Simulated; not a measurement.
C: isotropic strain −0.50 %

The reference is C in the diamond structure (space group Fd-3m, No. 227; a = 3.5603 Å).

The change: every lattice vector is shortened by 0.50 %; the atoms relax in the strained cell.

All numbers come from r2SCAN/PAW, no SOC. Γ-centred 16×16×16 mesh, Fermi–Dirac width 0.05 eV.

The volume per atom falls by 0.08 Å³, from 5.64 Å³ to 5.56 Å³ and the space group remains Fd-3m (No. 227). The shortest interatomic distance drops by 0.0146 bohr, from 2.913 bohr to 2.899 bohr and the energy grows by 1.8 meV/atom. The pressure rises by 69.67 kbar, from 0.1 kbar to 69.7 kbar and the band gap grows by 0.04 eV, from 4.36 eV to 4.40 eV. The gap character stays indirect, Γ → Γ–X (71 % along) and the smallest direct gap rises by 0.04 eV, from 5.90 eV to 5.94 eV. The mean gap deformation potential ΔEg/Δln V amounts to -2.4 eV and the width of the top valence band increases by 0.13 eV, from 8.75 eV to 8.88 eV. The hole mass (degenerate bands, along [100]) goes from 0.28, 0.28, 0.47 mₑ (at Γ) to 0.27, 0.27, 0.48 mₑ (at Γ).

Final structure:

```
C
1.0
    0.00000     1.77124     1.77124
    1.77124     0.00000     1.77124
    1.77124     1.77124     0.00000
C
2
Direct
  0.00000   0.00000   0.00000
  0.25000   0.25000   0.25000
```

Effective masses come from finite differences of ±0.01 Å⁻¹. No phonon test of stability was made.
